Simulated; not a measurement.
An input (PBE-D3(BJ), PAW, 420 eV (no SOC)):

Input:
```yaml
crystal:
  lattice:
    - [3.6348241684, 0, 0]
    - [-1.8174120842, 3.1478500681, 0]
    - [0, 0, 5.8339892505]
  atoms:
    - { symbol: Zr, position: [0, 0, 0] }
    - { symbol: S, position: [0.3333333333, 0.6666666667, 0.2553391471] }
    - { symbol: S, position: [0.6666666667, 0.3333333333, 0.7446608529] }
basis: { ecutwfc: 420, ecutrho_ratio: 4, xc_grid: 2, fft_grid_basis: typed }
kpoints: { mp_grid: { grid: [10, 10, 6] } }
hamiltonian:
  xc: pbe
  dispersion: d3bj
  pseudopotentials: { kind: paw }
scf: { occupations: { method: fermi_dirac, width: 0.05 }, convergence: { dr2_threshold: 0.0000000003 } }
relax: { f_tol: 0.005, max_steps: 50 }
output: { forces: true, stress: true }
checkpoint: { write: state.ck, write_every: 1000 }
```

Q: Which symmetry and how many k-points will the program report, and about how many plane waves at Γ?

A: Space group P-3m1 (ITA 164) with 12 operations, k-points 72 of 600, and 1315 plane waves at Γ.

Q: And the final pressure?

A: -0.35 GPa (compression positive).

The cells carry an imposed strain or load. Stability against distortions was not tested. The cell was made from ZrS$_{2}$ in the CdI2 type structure (space group P-3m1, No. 164; layered, stacked along the Cartesian z axis) by this change: uniaxial strain ε_zz = +2.00 %.
